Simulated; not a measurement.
TiAl: strain tensor (xx, yy, zz, yz, xz, xy) = (−1.28, +1.73, +1.57, +0.88, +0.17, −1.06) %

Base system: TiAl in the CsCl type structure (space group Pm-3m, No. 221; a = 3.158 Å; a cell from a computed database, its experimental status unchecked; relaxed with 0.1 eV smearing). Axes: x, y, z lie along the cube axes.

Perturbation: the symmetric strain tensor [-0.0128 -0.0106 0.0017; -0.0106 0.0173 0.0088; 0.0017 0.0088 0.0157], atoms relaxed at fixed cell.

Computed with PBEsol/PAW, no SOC. Settings: 18×18×18 k-points, 0.1 eV Fermi–Dirac smearing.

| quantity | base | changed | shift |
|---|---|---|---|
| volume per atom | 15.75 Å³ | 16.06 Å³ | +0.31 Å³ |
| shortest interatomic distance | 2.735 Å | 2.715 Å | -0.020 Å |
| energy relative to the base (free energy F) | 0 meV/atom | +3.6 meV/atom | +3.6 meV/atom |
| pressure (mean of the normal stresses, compression positive) | 0.0 GPa | -2.1 GPa | -2.1 GPa |
| band gap | zero | zero | – |
| stress (xx, yy, zz, yz, xz, xy; compression positive) | – | (-2.9, -1.7, -1.8, -1.4, -0.4, 1.5) GPa | – |

Final structure:

```xyz
2
Lattice="3.1176 -0.0333 0.0054 -0.0333 3.2127 0.0276 0.0054 0.0276 3.2076" Properties=species:S:1:pos:R:3 pbc="T T T"
Ti     0.0000     0.0000     0.0000
Al     1.5448     1.6035     1.6203
```

TiAl's stable phase is the tetragonal L1₀ structure; the cubic CsCl-type base is held by symmetry. The stresses show that it is unstable to tetragonal strain: x, the axis that was shortened, carries the largest tension. No phonon test of stability was made. The final runs are not spin-polarised. An odd electron count without spin: TiAl. TiAl has a high density of states at the Fermi level and may be magnetic at this level.
